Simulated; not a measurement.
(GaSb)7/(MgSe)7 zinc blende (110) superlattice on GaSb (MgSe held in this type, which need not be the stable form) (the substrate's cell is 0.3 % off cubic on its mesh, so the two in-plane strains differ), space group Pmm2.

```yaml
crystal:
  lattice:
    - [4.39963, 0.00000, 0.00000]
    - [0.00000, 6.20110, 0.00000]
    - [0.00000, 0.00000, 29.88726]
  atoms:
    - { symbol: Ga, position: [0.00000, 0.98628, 0.00260] }
    - { symbol: Sb, position: [0.50000, 0.23245, 0.99897] }
    - { symbol: Ga, position: [0.50000, 0.46556, 0.07401] }
    - { symbol: Sb, position: [0.00000, 0.71690, 0.07338] }
    - { symbol: Ga, position: [0.00000, 0.96975, 0.14702] }
    - { symbol: Sb, position: [0.50000, 0.21960, 0.14772] }
    - { symbol: Ga, position: [0.50000, 0.47012, 0.22093] }
    - { symbol: Sb, position: [0.00000, 0.71978, 0.22093] }
    - { symbol: Ga, position: [0.00000, 0.96975, 0.29484] }
    - { symbol: Sb, position: [0.50000, 0.21960, 0.29414] }
    - { symbol: Ga, position: [0.50000, 0.46556, 0.36785] }
    - { symbol: Sb, position: [0.00000, 0.71690, 0.36848] }
    - { symbol: Ga, position: [0.00000, 0.98628, 0.43926] }
    - { symbol: Sb, position: [0.50000, 0.23245, 0.44288] }
    - { symbol: Mg, position: [0.50000, 0.52972, 0.51483] }
    - { symbol: Se, position: [0.00000, 0.76903, 0.51309] }
    - { symbol: Mg, position: [0.00000, 0.03477, 0.58211] }
    - { symbol: Se, position: [0.50000, 0.27187, 0.58397] }
    - { symbol: Mg, position: [0.50000, 0.53328, 0.65239] }
    - { symbol: Se, position: [0.00000, 0.77352, 0.65138] }
    - { symbol: Mg, position: [0.00000, 0.03239, 0.72093] }
    - { symbol: Se, position: [0.50000, 0.27230, 0.72093] }
    - { symbol: Mg, position: [0.50000, 0.53328, 0.78947] }
    - { symbol: Se, position: [0.00000, 0.77352, 0.79047] }
    - { symbol: Mg, position: [0.00000, 0.03477, 0.85975] }
    - { symbol: Se, position: [0.50000, 0.27187, 0.85788] }
    - { symbol: Mg, position: [0.50000, 0.52972, 0.92703] }
    - { symbol: Se, position: [0.00000, 0.76903, 0.92877] }
```

Computed with PBE (plane waves to 420 eV, PAW). Spin–orbit coupling is left out; with elements this heavy it can move edges by tenths of an eV. Its k-point mesh 7×5×1, Fermi–Dirac width 0.01 eV.

List the levels next to the gap at Γ of this cell's own (folded) zone, from the top of the valence band (the table ends after a fixed count of bands, which can cut a degenerate set).


| band | E − E_v (eV) |
|---|---|
| v4 | -0.509 |
| v3 | -0.236 |
| v2 | -0.200 |
| v1 | 0.000 |
| c1 | 0.123 |
| c2 | 1.049 |
| c3 | 1.129 |
| c4 | 1.202 |
